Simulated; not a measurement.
Worked example: self-consistent single point of Cd2SeS (P3m1, 4 atoms in the cell) in the unnamed code.

Computed with PBEsol, default PAW files made with PBE (plane waves; the unnamed code).

The change in words: lattice scaled by 0.98; basis.ecutrho_ratio: default → 3. Reference geometry:
```yaml
crystal:
  lattice:
    - [4.31054, 0.00000, 0.00000]
    - [-2.15527, 3.73304, 0.00000]
    - [0.00000, 0.00000, 7.02889]
  atoms:
    - { symbol: Cd, position: [0.00000, 0.00000, 0.49734] }
    - { symbol: Cd, position: [0.33333, 0.66667, 0.00964] }
    - { symbol: Se, position: [0.33333, 0.66667, 0.62575] }
    - { symbol: S, position: [0.00000, 0.00000, 0.12238] }
```

Reference input (self-consistent single point, DFT, PBEsol, plane waves, default PAW files made with PBE): basis.ecutwfc = 420 eV; kpoints.mp_grid.grid = 7 7 4; hamiltonian.xc = pbesol; hamiltonian.pseudopotentials = {kind: paw} (the program's default PAW files); scf.occupations.method = fermi_dirac; scf.occupations.width = 0.05 eV. This run's input differs from it in these lines:

Unnamed-code input:
```diff
@@ -3,12 +3,13 @@
   lattice:
-    - [4.310543, 0.000000, 0.000000]
-    - [-2.155271, 3.733040, 0.000000]
-    - [0.000000, 0.000000, 7.028894]
+    - [4.224332, 0.000000, 0.000000]
+    - [-2.112166, 3.658379, 0.000000]
+    - [0.000000, 0.000000, 6.888316]
   atoms:
-    - { symbol: Cd, position_ang: [0.000000, 0.000000, 3.495771] }
-    - { symbol: Cd, position_ang: [-0.000002, 2.488695, 0.067759] }
-    - { symbol: Se, position_ang: [-0.000002, 2.488695, 4.398330] }
-    - { symbol: S, position_ang: [0.000000, 0.000000, 0.860196] }
+    - { symbol: Cd, position_ang: [0.000000, 0.000000, 3.425856] }
+    - { symbol: Cd, position_ang: [-0.000002, 2.438921, 0.066403] }
+    - { symbol: Se, position_ang: [-0.000002, 2.438921, 4.310364] }
+    - { symbol: S, position_ang: [0.000000, 0.000000, 0.842992] }
 basis:
   ecutwfc: 420.0 eV
+  ecutrho_ratio: 3
 kpoints:
```

Log, with long lists cut:

```
SCF iter   1: F=—  HF=-22679.599441 eV  |F-HF|=—  |Δ(HF+E_count)|=         —  Δρ=4.74e-3  dr2=3.15e-2  ethr=1.77e-3  ⟨swp⟩=6.4  Hψ=4103  notcnv=0  defer=5
all-band conjugate gradients solve this SCF's bands
preconditioner: auto → Resta (q_TF=auto, 2.493 Å⁻¹)
SCF iter   2: F=—  HF=-22679.591584 eV  |F-HF|=—  |Δ(HF+E_count)|=   7.86e-3  Δρ=1.79e-3  dr2=5.32e-3  ethr=5.07e-5  ⟨swp⟩=3.0  Hψ=2017  notcnv=0  defer=37
   [... lines left out ...]
SCF iter   5: F=—  HF=-22679.590506 eV  |F-HF|=—  |Δ(HF+E_count)|=   3.68e-5  Δρ=6.34e-5  dr2=7.34e-6  ethr=9.63e-8  ⟨swp⟩=2.0  Hψ=1644  notcnv=0  defer=37
SCF iter   6: F=—  HF=-22679.590517 eV  |F-HF|=—  |Δ(HF+E_count)|=   1.14e-5  Δρ=2.82e-5  dr2=1.02e-6  ethr=1.18e-8  ⟨swp⟩=2.0  Hψ=1644  notcnv=0  defer=37
SCF iter   7: F=—  HF=-22679.590518 eV  |F-HF|=—  |Δ(HF+E_count)|=   1.12e-6  Δρ=1.10e-5  dr2=1.38e-7  ethr=1.64e-9  ⟨swp⟩=2.4  Hψ=1757  notcnv=0  defer=37
SCF iter   8: F=-22679.590519 eV  HF=-22679.590519 eV  |F-HF|=2.79e-8  |Δ(HF+E_count)|=   3.02e-7  Δρ=2.70e-6  dr2=1.11e-8  ethr=1.61e-10  ⟨swp⟩=8.3  Hψ=4600  notcnv=0
SCF 1 converged in 8 iterations: F = -22679.590519 eV  dr2 = 1.11e-8
Free energy (F): -22679.590519 eV
Internal energy: -22679.590508 eV  (E = F + TS)
E sigma→0 (E₀):  -22679.590513 eV
Entropy (-TS):   -0.000011 eV (-0.003 meV/atom)
Fermi energy:    7.457057 eV
--- Forces (eV/Å), atoms counted from 1 ---
  atom   1  Cd    -0.00000000    -0.00000000    -0.34655710
  atom   2  Cd     0.00000000     0.00000000     0.11331725
  atom   3  Se     0.00000000     0.00000000     0.10630889
  atom   4  S      0.00000000    -0.00000000     0.12690741
--- Stress (GPa, compression-positive) ---
       -0.160894       0.000000      -0.000000
        0.000000      -0.160894      -0.000000
       -0.000000      -0.000000      -0.921684
  P = ⅓ Tr σ = -0.4145 GPa (-4.145 kbar)
  The stress holds the Pulay correction, which leaves out the density cutoff's part. Without it, at fixed plane waves, as pw.x and ABINIT print it …
settings of this run that can trade accuracy for cost: basis.ecutrho_ratio < 4. Do not mix this run's numbers with those of runs without the same settings …
```

The run converged in 8 iterations. Against the reference run the free energy drops by 20.0 meV/atom, the pressure goes from -3.27 to -0.41 GPa, the largest force goes from 0.273 to 0.347 eV/Å and the gap on the mesh goes from 0.600 to 0.725 eV. The full log also holds: “WARN basis.ecutrho_ratio = 3 (ecutrho = 1260 eV) is below the records' recommended cutoff”.

The starting cell comes from a database of computed structures (which also holds hypothetical and non-ambient phases and stackings), without a prior relaxation at this level. Its lattice was rescaled by up to half a per cent. One atom was moved a little off its site on purpose. For this run, on top of that: lattice scaled by 0.98. The unnamed code's pressure includes its estimate of the finite-basis (Pulay) stress. The cutoff lies below the one recommended for these files.
